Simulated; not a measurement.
A geometry from early in the relaxation of the (210) surface of rock-salt TaN (a high-symmetry phase, unstable at 0 K and held by its symmetry) in its 1x1 cell (cut with top plane N + Ta, bottom plane N + Ta), outermost plane spacing 0.99 Å in the ideal cut.

```yaml
crystal:
  lattice:
    - [4.41718, 0.00000, 0.00000]
    - [-2.20859, 4.93855, 0.00000]
    - [0.00000, 0.00000, 26.00000]
  atoms:
    - { symbol: N, position: [0.80000, 0.60000, 0.31006] }
    - { symbol: Ta, position: [0.30000, 0.60000, 0.31006] }
    - { symbol: N, position: [0.10000, 0.20000, 0.34804] }
    - { symbol: Ta, position: [0.60000, 0.20000, 0.34804] }
    - { symbol: N, position: [0.40000, 0.80000, 0.38603] }
    - { symbol: Ta, position: [0.90000, 0.80000, 0.38603] }
    - { symbol: N, position: [0.70000, 0.40000, 0.42402] }
    - { symbol: Ta, position: [0.20000, 0.40000, 0.42402] }
    - { symbol: N, position: [0.00000, 0.00000, 0.46201] }
    - { symbol: Ta, position: [0.50000, 0.00000, 0.46201] }
    - { symbol: N, position: [0.30000, 0.60000, 0.50000] }
    - { symbol: Ta, position: [0.80000, 0.60000, 0.50000] }
    - { symbol: N, position: [0.60000, 0.20000, 0.53799] }
    - { symbol: Ta, position: [0.10000, 0.20000, 0.53799] }
    - { symbol: N, position: [0.90000, 0.80000, 0.57598] }
    - { symbol: Ta, position: [0.40000, 0.80000, 0.57598] }
    - { symbol: N, position: [0.20000, 0.40000, 0.61397] }
    - { symbol: Ta, position: [0.70000, 0.40000, 0.61397] }
    - { symbol: N, position: [0.50000, 0.00000, 0.65196] }
    - { symbol: Ta, position: [0.00000, 0.00000, 0.65196] }
    - { symbol: N, position: [0.80000, 0.60000, 0.68994] }
    - { symbol: Ta, position: [0.30000, 0.60000, 0.68994] }
```

Slab: 22 atoms, N11Ta11, 9.9 Å thick at the start (thin: gaps and levels are the slab's own); k 9x8x1, smearing 0.1 eV, dipole-corrected; one frame; held to the part of the start's symmetry that mesh and held atoms allow; no spin, no spin-orbit, no U.

### Question
Which of the free atoms feel forces over three tenths of the largest in PBE run with an electronic-structure code, and what are they?

### Answer


```csv
atom,Fx (eV/Å),Fy,Fz
Ta2,0.00,-0.20,3.34
Ta22,0.00,0.20,-3.34
Ta6,0.00,0.37,-1.13
Ta18,0.00,-0.37,1.13
```
